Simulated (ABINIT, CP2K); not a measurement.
A CP2K input for a self-consistent single point of HgI (I4/mmm, 4 atoms in the cell) (DFT LDA (Pade form), GPW, DZVP-MOLOPT-SR-GTH basis, GTH-PADE potentials (GTH_POTENTIALS)):

```
&GLOBAL
  PROJECT run
  RUN_TYPE ENERGY_FORCE
  PRINT_LEVEL MEDIUM
&END GLOBAL
&FORCE_EVAL
  METHOD Quickstep
  STRESS_TENSOR ANALYTICAL
  &DFT
    BASIS_SET_FILE_NAME BASIS_MOLOPT
    POTENTIAL_FILE_NAME GTH_POTENTIALS
    &QS
      METHOD GPW
      EPS_DEFAULT 1E-10
    &END QS
    &MGRID
      CUTOFF 500
      REL_CUTOFF 60
      NGRIDS 5
    &END MGRID
    &SCF
      SCF_GUESS ATOMIC
      EPS_SCF 1E-7
      MAX_SCF 100
      ADDED_MOS 7
      &DIAGONALIZATION
        ALGORITHM STANDARD
      &END DIAGONALIZATION
      &MIXING
        METHOD BROYDEN_MIXING
        ALPHA 0.2
        NBUFFER 10
        BETA 1
      &END MIXING
      &SMEAR ON
        METHOD FERMI_DIRAC
        ELECTRONIC_TEMPERATURE [K] 232.09
      &END SMEAR
    &END SCF
    &KPOINTS
      SCHEME MONKHORST-PACK 5 5 5
    &END KPOINTS
    &XC
      &XC_FUNCTIONAL PADE
      &END XC_FUNCTIONAL
    &END XC
    &PRINT
      &MO
        EIGENVALUES T
        OCCUPATION_NUMBERS T
        NDIGITS 8
        FILENAME mo
        &EACH
          QS_SCF 0
        &END EACH
        ADD_LAST NUMERIC
      &END MO
      &MULLIKEN ON
      &END MULLIKEN
    &END PRINT
  &END DFT
  &SUBSYS
    &CELL
      ABC 6.75402700 6.75402721 6.75402700
      ALPHA_BETA_GAMMA 136.83297727 136.83297658 62.69513660
      PERIODIC XYZ
    &END CELL
    &COORD
      Hg       8.75314898     5.33195667     0.00000000
      Hg       1.09911902     0.66952533     0.00000000
      I        6.44752122     3.92748985     0.00000000
      I        3.40474678     2.07399215     0.00000000
    &END COORD
    &KIND Hg
      BASIS_SET DZVP-MOLOPT-SR-GTH-q12
      POTENTIAL GTH-PADE-q12
    &END KIND
    &KIND I
      BASIS_SET DZVP-MOLOPT-SR-GTH-q7
      POTENTIAL GTH-PADE-q7
    &END KIND
  &END SUBSYS
  &PRINT
    &FORCES ON
    &END FORCES
    &STRESS_TENSOR ON
    &END STRESS_TENSOR
  &END PRINT
&END FORCE_EVAL
```

### Question
Give the ABINIT input for the same structure, mesh, smearing and functional.

### Answer
This is the input that was run; spellings and numerical settings could be chosen otherwise.

```
# HgI, JTH v2.0 LDA PAW
pp_dirpath "./"
pseudos "Hg.LDA_PW-JTH.xml, I.LDA_PW-JTH.xml"
acell 12.7632615110 12.7632615110 12.7632615110
rprim
        -0.3678569767    0.3678569767    0.8540272182
         0.3678569767   -0.3678569767    0.8540272182
         0.3678569767    0.3678569767   -0.8540272182
natom 4
ntypat 2
znucl 80 53
typat 1 1 2 2
xred
         0.8884400000    0.8884400000    0.0000000000
         0.1115600000    0.1115600000    0.0000000000
         0.6544200000    0.6544200000    0.0000000000
         0.3455800000    0.3455800000    0.0000000000
ecut 42 Ry
pawecutdg 84 Ry
pawxcdev 0
occopt 3
tsmear 0.02 eV
nband 25
kptopt 1
ngkpt 5 5 5
nshiftk 1
shiftk 0 0 0
nstep 50
tolvrs 1.0e-11
prtwf 0
prtden 0
prtvol 1
enunit 1
```

Basis settings and potentials, where a program has them, do not carry over. This input uses DFT, LDA (PW92), plane waves, PAW (JTH v2.0 LDA PAW). LDA parametrisations can differ slightly between programs.

The starting cell comes from a database of computed structures (which also holds hypothetical and non-ambient phases and stackings), without a prior relaxation at this level. For this run, on top of that: lattice scaled by 0.98.
